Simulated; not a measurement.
**Pt under a change: biaxial strain +1.32 %, plane normal [111], relaxed out of plane**

Base system: Pt in the fcc (Cu type) structure (space group Fm-3m, No. 225; a = 3.972 Å; relaxed with 0.1 eV smearing). Axes: x, y, z lie along the cube axes.

Modification: biaxial strain +1.32 %, plane normal [111], relaxed out of plane (Cartesian); in-plane vectors clamped, the third vector and the atoms free.

Method: plane-wave PAW DFT at the PBE level (unnamed code 420 eV), spin-orbit coupling left out. Γ-centred 28×28×28 mesh, Fermi–Dirac width 0.1 eV.

```json
[
 {"quantity": "volume per atom", "base": "15.67 Å³", "changed": "15.85 Å³", "shift": "+0.18 Å³"},
 {"quantity": "space group", "base": "Fm-3m (No. 225)", "changed": "R-3m (No. 166)", "shift": "–"},
 {"quantity": "energy relative to the base (free energy F)", "base": "0 meV/atom", "changed": "+5.0 meV/atom", "shift": "+5.0 meV/atom"},
 {"quantity": "pressure (mean of the normal stresses, compression positive)", "base": "0.0 GPa", "changed": "-2.5 GPa", "shift": "-2.5 GPa"},
 {"quantity": "band gap", "base": "zero", "changed": "zero", "shift": "–"},
 {"quantity": "out-of-plane strain", "base": "–", "changed": "-1.47 %", "shift": "–"},
 {"quantity": "ratio −ε⊥/ε∥", "base": "–", "changed": "1.12", "shift": "–"},
 {"quantity": "mean in-plane stress (compression positive)", "base": "–", "changed": "-3.8 GPa", "shift": "–"}
]
```

No phonon test of stability was made. All final runs are without spin polarisation.
